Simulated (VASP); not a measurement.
## InP: transverse stress against strain

InP (zinc blende, F-43m, 25.380 Å³/atom and stress up to 0.02 GPa in the relaxed cell, cube axes along x, y and z) under an equal strain ε along x and y, with z held. PBEsol in VASP (plane waves, PAW), 480 eV, 10×10×10 Γ-centred mesh, Gaussian smearing 0.05 eV; ions are relaxed, or left where forces stay under 0.02 eV/Å, within the symmetry of each cell. Stress is positive for a compressed cell.

Here s stands for strain and y for stress zz.

```csv
strain (%),stress zz (GPa)
-3.00,?
-1.50,1.76
-1.00,1.14
-0.50,0.57
0.00,0.02
0.50,-0.49
1.00,-0.97
1.50,-1.43
```

**Question.** Fit y against s with a straight line, and predict the withheld value at s = -3.00.

**Answer.** Means: s 0, y 0.086. About the means, the sum of products is -7.4250 and the sum of squares of s is 7.0000; the slope is their ratio. Least squares gives y = 0.086 - 1.0607·s. Residuals (row less fit): 0.083, -0.007, -0.046, -0.066, -0.046, 0.005, 0.075; standard error 0.065 (degrees of freedom: 5). The slope gives the elastic constant 2C12 = 106 ± 2 GPa (± standard error of the fit, which holds the terms cut off). At the withheld row, y = 0.086 - 1.0607 × (-3.0) = 3.268 GPa. The calculation gives 3.82 GPa, 0.552 GPa above the prediction (10.5 % of the range of y in the table). The row lies outside the fitted rows, so this is an extrapolation. From the scatter of the fitted rows alone, a prediction at this place has a standard error of 0.101 GPa, so the miss is 5.5 times that.

A polynomial of degree 2 through the 12 other runs of the series gives 3.79 there, so most of the miss is curvature that the fit leaves out. Rows are the converged runs of the series near zero and its far end, less any whose ions stayed unrelaxed beside relaxed ones; series whose fitted rows scatter by over a few per cent of the range, as at a crossing or softening among them, aren't shown in this form. Most that stay on the fit to the last digits aren't either.
